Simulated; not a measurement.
AuBr (I4₁/amd, No. 141, 8 atoms in the cell; start mp-570140; a measured phase of this formula has another space group), treated with PBE0 (plane waves, PAW).

Run with plane-wave cutoff 500 eV, 4×4×4 k mesh, gaussian smearing 0.02 eV, scalar-relativistic PAW data made under PBE.

Cell (relaxed with r²SCAN):

```cif
data_Au8Br8
_chemical_formula_sum 'Au8 Br8'
_space_group_name_H-M_alt 'I41/amd :1'
_space_group_IT_number 141
_space_group_name_Hall 'I 4bw 2bw -1bw'
_cell_length_a 7.16616
_cell_length_b 7.16616
_cell_length_c 9.18596
_cell_angle_alpha 90.000
_cell_angle_beta 90.000
_cell_angle_gamma 90.000
loop_
_atom_site_label
_atom_site_type_symbol
_atom_site_symmetry_multiplicity
_atom_site_Wyckoff_symbol
_atom_site_fract_x
_atom_site_fract_y
_atom_site_fract_z
_atom_site_occupancy
Au1 Au 8 c 0.00000 0.25000 0.12500 1
Br1 Br 8 e 0.00000 0.00000 0.30292 1
```
(The calculation used a cell of 8 atoms; values per cell refer to that cell.)

Question: Predict the band gap.

Answer: 
band gap: 3.49 eV (on the SCF k mesh)

Note: cell and atoms aren't relaxed at this level (largest force component 0.08 eV/Å, pressure 0.8 GPa).

Spin–orbit coupling is not included; with these elements it can move the gap by several tenths of an eV or more.

Cost on a shared machine: very roughly 9 core-minutes.

A start named mp-… is a Materials Project structure, which need not be a measured phase.

The program is a code for electronic structure.
